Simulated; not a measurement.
We look at the energy of configuration A over configuration B. The value is E(A) − E(B).

Cell A: a slab of Si (diamond, Fd-3m) cut along (111), 38 atoms, hexagonal cell of 6.70 Å (38.9 Å²), symmetry C2/m within 0.02 Å, 19.1 Å thick under 17 Å of vacuum, in-plane vectors held at the crystal's; planes from bottom to top: Si | Si3 | Si2 | Ga | Si2 | Si4 | Si3 × 4 | Si4 | Si2 | Ga | Si2 | Si3 | Si; added, foreign or displaced atoms, above the top plane and below the bottom plane and within the planes: two times GaSi bound through Ga to 4 Si at 2.30–2.44 Å; spin state with PBE: run without spin, k-point mesh 4×4×1.
```xyz
38
Lattice="6.6993 0.0000 0.0000 3.3497 5.8018 0.0000 0.0000 0.0000 35.8030" Properties=species:S:1:pos:R:3 pbc="T T T"
Si     0.5001     0.0234     9.6070
Ga     2.5947     0.0234    10.8554
Si     2.5921     0.0234    13.1512
Si     4.9036     0.0234    13.5396
Si     4.8696     0.0234    15.9078
Si     0.3756     0.0234    16.7171
Si     0.3492     0.0234    19.0859
Si     2.5545     0.0234    19.8952
Si     2.5206     0.0234    22.2634
Si     4.8321     0.0234    22.6518
Ga     4.8295     0.0234    24.9476
Si     0.2248     0.0234    26.1960
Si     3.6426     1.8363     9.6080
Si     5.9453     1.9586    10.1641
Si     5.9456     1.9600    12.6245
Si     1.4394     2.0242    13.5599
Si     1.4591     1.9924    15.9382
Si     3.7061     1.9254    16.7168
Si     3.7181     1.9254    19.0862
Si     5.9650     1.9924    19.8648
Si     5.9848     2.0242    22.2431
Si     1.4786     1.9600    23.1785
Si     1.4788     1.9586    25.6389
Si     3.7816     1.8363    26.1950
Si     6.9923     4.0123     9.6080
Si     2.5957     3.8899    10.1641
Si     2.5959     3.8885    12.6245
Si     4.7890     3.8244    13.5599
Si     4.8088     3.8561    15.9382
Si     7.0557     3.9232    16.7168
Si     7.0678     3.9232    19.0862
Si     2.6154     3.8561    19.8648
Si     2.6352     3.8244    22.2431
Si     4.8283     3.8885    23.1785
Si     4.8285     3.8899    25.6389
Si     7.1313     4.0123    26.1950
Si     4.8298     0.0234    27.4613
Si     2.5944     0.0234     8.3417
```

Cell B: a slab of Si (diamond, Fd-3m) cut along (111), 38 atoms, hexagonal cell of 6.70 Å (38.9 Å²), symmetry C2/m within 0.02 Å, 19.6 Å thick under 16 Å of vacuum, in-plane vectors held at the crystal's; planes from bottom to top: Ga | Si3 | Si2 | Si | Si3 × 8 | Si | Si2 | Si3 | Ga; added, foreign or displaced atoms, above the top plane and below the bottom plane: two times Ga bound to 4 Si at 2.57–2.62 Å; spin state with PBE: run without spin, k-point mesh 4×4×1.
```yaml
crystal:
  lattice:
    - [6.69934, 0.00000, 0.00000]
    - [3.34967, 5.80180, 0.00000]
    - [0.00000, 0.00000, 35.40012]
  atoms:
    - { symbol: Si, position: [0.07266, 0.00403, 0.26553] }
    - { symbol: Si, position: [0.38522, 0.00403, 0.29737] }
    - { symbol: Si, position: [0.38515, 0.00403, 0.36209] }
    - { symbol: Si, position: [0.72715, 0.00403, 0.37697] }
    - { symbol: Si, position: [0.72267, 0.00403, 0.44385] }
    - { symbol: Si, position: [0.05326, 0.00403, 0.46654] }
    - { symbol: Si, position: [0.05090, 0.00403, 0.53346] }
    - { symbol: Si, position: [0.38149, 0.00403, 0.55615] }
    - { symbol: Si, position: [0.37702, 0.00403, 0.62303] }
    - { symbol: Si, position: [0.71901, 0.00403, 0.63791] }
    - { symbol: Si, position: [0.71894, 0.00403, 0.70263] }
    - { symbol: Si, position: [0.03150, 0.00403, 0.73447] }
    - { symbol: Si, position: [0.38540, 0.31654, 0.26553] }
    - { symbol: Si, position: [0.71864, 0.33752, 0.28364] }
    - { symbol: Si, position: [0.71869, 0.33765, 0.35210] }
    - { symbol: Si, position: [0.04353, 0.34588, 0.37734] }
    - { symbol: Si, position: [0.04821, 0.34125, 0.44439] }
    - { symbol: Si, position: [0.38660, 0.33388, 0.46654] }
    - { symbol: Si, position: [0.38771, 0.33388, 0.53346] }
    - { symbol: Si, position: [0.71873, 0.34125, 0.55561] }
    - { symbol: Si, position: [0.71879, 0.34588, 0.62266] }
    - { symbol: Si, position: [0.05185, 0.33765, 0.64790] }
    - { symbol: Si, position: [0.05203, 0.33752, 0.71636] }
    - { symbol: Si, position: [0.40625, 0.31654, 0.73447] }
    - { symbol: Si, position: [0.69792, 0.69151, 0.26553] }
    - { symbol: Si, position: [0.05214, 0.67054, 0.28364] }
    - { symbol: Si, position: [0.05231, 0.67041, 0.35210] }
    - { symbol: Si, position: [0.38538, 0.66218, 0.37734] }
    - { symbol: Si, position: [0.38544, 0.66680, 0.44439] }
    - { symbol: Si, position: [0.71645, 0.67417, 0.46654] }
    - { symbol: Si, position: [0.71757, 0.67417, 0.53346] }
    - { symbol: Si, position: [0.05595, 0.66680, 0.55561] }
    - { symbol: Si, position: [0.06064, 0.66218, 0.62266] }
    - { symbol: Si, position: [0.38547, 0.67041, 0.64790] }
    - { symbol: Si, position: [0.38552, 0.67054, 0.71636] }
    - { symbol: Si, position: [0.71877, 0.69151, 0.73447] }
    - { symbol: Ga, position: [0.71888, 0.00403, 0.77662] }
    - { symbol: Ga, position: [0.38528, 0.00403, 0.22338] }
```

All numbers come from an electronic-structure code, plane waves with PAW, the program's default PAW set, cutoff 420 eV, 500 eV for r2SCAN. The structures are at rest with PBE, within the held lattices; other levels are single points on them. HSE06 runs on coarser k-point meshes, mended by the PBE difference between the two meshes. Neutral cells; Fermi-Dirac smearing of at most 0.05 eV in the solids, energies taken to zero width. The lattices are those relaxed with PBE, so at other levels the solids can be strained, which adds to the spread. Larger cells are relaxed from a start prepared with the learned potential CHGNet, on a coarser mesh till forces fall under 0.03 eV/Å, which some starts already meet. A dispersion term (D3(BJ), or D4 for r2SCAN) was computed beside these levels and is taken off wherever the name lacks it. Static lattices, no vibrational contributions. Cells are local rest points, mostly with their start's symmetry. Values are for these cell sizes. Cell A has symmetry C2/m within 0.02 Å and got no random move, so less symmetric positions, which may lie lower, weren't tried. Cell B has symmetry C2/m within 0.02 Å and got no random move, so less symmetric positions, which may lie lower, weren't tried.

What value does PBE give?

1.85 eV for A less B, so B lies lower.

How does the value move with the functional?


```
Method  value (eV)  less PBE
------  ----------  --------
r2SCAN        1.73     -0.12
HSE06         2.01      0.16
```

The levels shown span 0.28 eV, from r2SCAN (1.73) to HSE06 (2.01).
